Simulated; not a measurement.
A set of related cells and their Bader charge of Cs.

Cell A: a slab of Au (fcc, Fm-3m) cut along (111), 37 atoms, hexagonal cell of 8.82 Å (67.4 Å²), symmetry P3m1, 10.2 Å thick under 16 Å of vacuum, in-plane vectors held at the crystal's; planes from bottom to top: Au9 × 4 | Cs, its two faces unlike (dipole correction applied); added, foreign or displaced atoms, above the top plane: Cs bound to 3 Au at 3.48 Å; spin state with PBE: run without spin, k-point mesh 5×5×1.
```yaml
crystal:
  lattice:
    - [8.82065, 0.00000, 0.00000]
    - [4.41033, 7.63891, 0.00000]
    - [0.00000, 0.00000, 26.15754]
  atoms:
    - { symbol: Au, position: [0.00001, 0.00001, 0.30614] }
    - { symbol: Au, position: [0.11103, 0.11103, 0.39768] }
    - { symbol: Au, position: [0.22222, 0.22222, 0.48818] }
    - { symbol: Au, position: [0.00007, 0.00007, 0.58196] }
    - { symbol: Au, position: [0.99984, 0.33341, 0.30633] }
    - { symbol: Au, position: [0.11103, 0.44460, 0.39768] }
    - { symbol: Au, position: [0.22142, 0.55683, 0.48863] }
    - { symbol: Au, position: [0.99673, 0.33497, 0.57954] }
    - { symbol: Au, position: [0.00001, 0.66665, 0.30614] }
    - { symbol: Au, position: [0.11067, 0.77800, 0.39769] }
    - { symbol: Au, position: [0.22142, 0.88842, 0.48863] }
    - { symbol: Au, position: [0.00007, 0.66652, 0.58196] }
    - { symbol: Au, position: [0.33341, 0.99984, 0.30633] }
    - { symbol: Au, position: [0.44460, 0.11103, 0.39768] }
    - { symbol: Au, position: [0.55683, 0.22142, 0.48863] }
    - { symbol: Au, position: [0.33497, 0.99673, 0.57954] }
    - { symbol: Au, position: [0.33341, 0.33341, 0.30633] }
    - { symbol: Au, position: [0.44463, 0.44463, 0.39802] }
    - { symbol: Au, position: [0.55556, 0.55556, 0.48945] }
    - { symbol: Au, position: [0.33497, 0.33497, 0.57954] }
    - { symbol: Au, position: [0.33349, 0.66659, 0.30635] }
    - { symbol: Au, position: [0.44463, 0.77741, 0.39802] }
    - { symbol: Au, position: [0.55683, 0.88842, 0.48863] }
    - { symbol: Au, position: [0.33288, 0.66689, 0.58170] }
    - { symbol: Au, position: [0.66665, 0.00001, 0.30614] }
    - { symbol: Au, position: [0.77800, 0.11067, 0.39769] }
    - { symbol: Au, position: [0.88842, 0.22142, 0.48863] }
    - { symbol: Au, position: [0.66652, 0.00007, 0.58196] }
    - { symbol: Au, position: [0.66659, 0.33349, 0.30635] }
    - { symbol: Au, position: [0.77741, 0.44463, 0.39802] }
    - { symbol: Au, position: [0.88842, 0.55683, 0.48863] }
    - { symbol: Au, position: [0.66689, 0.33288, 0.58170] }
    - { symbol: Au, position: [0.66659, 0.66659, 0.30635] }
    - { symbol: Au, position: [0.77800, 0.77800, 0.39769] }
    - { symbol: Au, position: [0.88889, 0.88889, 0.48944] }
    - { symbol: Au, position: [0.66689, 0.66689, 0.58170] }
    - { symbol: Cs, position: [0.22222, 0.22222, 0.69528] }
```

Cell B: a slab of Au (fcc, Fm-3m) cut along (111), 36 atoms, hexagonal cell of 8.82 Å (67.4 Å²), symmetry P3m1, 9.4 Å thick under 15 Å of vacuum, in-plane vectors held at the crystal's; planes from bottom to top: Au9 × 3 | Au8 | Cs, its two faces unlike (dipole correction applied); Au missing from the crystal's sites; added, foreign or displaced atoms, above the top plane: Cs bound to 6 Au at 3.69 Å; spin state with PBE: run without spin, k-point mesh 5×5×1.
```
CELL_PARAMETERS angstrom
      8.82065     0.00000     0.00000
      4.41033     7.63891     0.00000
      0.00000     0.00000    24.62883
ATOMIC_POSITIONS crystal
  Au 0.00000 0.00000 0.32612
  Au 0.11068 0.11068 0.42338
  Au 0.22210 0.22210 0.51843
  Cs 0.00000 0.00000 0.70401
  Au 0.00064 0.33334 0.32459
  Au 0.11154 0.44423 0.42191
  Au 0.22210 0.55580 0.51843
  Au 0.00051 0.33493 0.61466
  Au 0.00064 0.66601 0.32459
  Au 0.11068 0.77863 0.42338
  Au 0.21771 0.89114 0.52164
  Au 0.00051 0.66457 0.61466
  Au 0.33334 0.00064 0.32459
  Au 0.44423 0.11154 0.42191
  Au 0.55580 0.22210 0.51843
  Au 0.33493 0.00051 0.61466
  Au 0.33333 0.33333 0.32388
  Au 0.44423 0.44423 0.42191
  Au 0.55663 0.55663 0.51656
  Au 0.33333 0.33333 0.61714
  Au 0.33334 0.66601 0.32459
  Au 0.44279 0.77861 0.42110
  Au 0.55663 0.88674 0.51656
  Au 0.33493 0.66457 0.61466
  Au 0.66601 0.00064 0.32459
  Au 0.77863 0.11068 0.42338
  Au 0.89114 0.21771 0.52164
  Au 0.66457 0.00051 0.61466
  Au 0.66601 0.33334 0.32459
  Au 0.77861 0.44279 0.42110
  Au 0.88674 0.55663 0.51656
  Au 0.66457 0.33493 0.61466
  Au 0.66667 0.66667 0.32367
  Au 0.77861 0.77861 0.42110
  Au 0.89114 0.89114 0.52164
  Au 0.66667 0.66667 0.61575
```

Cell C: CsAu (CsCl type, Pm-3m), 2 atoms in the cell, k-point mesh 12×12×12 on the run's own vectors.
```yaml
crystal:
  lattice:
    - [4.36576, 0.00000, 0.00000]
    - [0.00000, 4.36576, 0.00000]
    - [0.00000, 0.00000, 4.36576]
  atoms:
    - { symbol: Cs, position: [0.00000, 0.00000, 0.00000] }
    - { symbol: Au, position: [0.50000, 0.50000, 0.50000] }
```

Computed with an electronic-structure code (plane waves, PAW), the program's default PAW set, cutoff 420 eV. The structures are at rest with PBE, within the held lattices. Neutral cells; Fermi-Dirac smearing of at most 0.10 eV in the solids, energies taken to zero width. Larger cells are relaxed from a start prepared with the learned potential CHGNet, on a coarser mesh till forces fall under 0.03 eV/Å, which some starts already meet. Cells are local rest points, mostly with their start's symmetry. Spin-orbit coupling is left out. No correction for cell size. A dispersion term ran beside these levels; it doesn't touch the electrons. Electrons of density maxima off the nuclei are shared among the atoms. Mean over the atoms, with the range where they differ; positive means electrons lost.

**Question.** What does PBE give for the Bader charge of Cs of each cell (e)?

**Answer.** 
| cell | PBE |
|---|---|
| A | 0.80 |
| B | 0.80 |
| C | 0.76 |

With PBE the value is lowest for C and highest for A and B.

The program is a first-principles code.
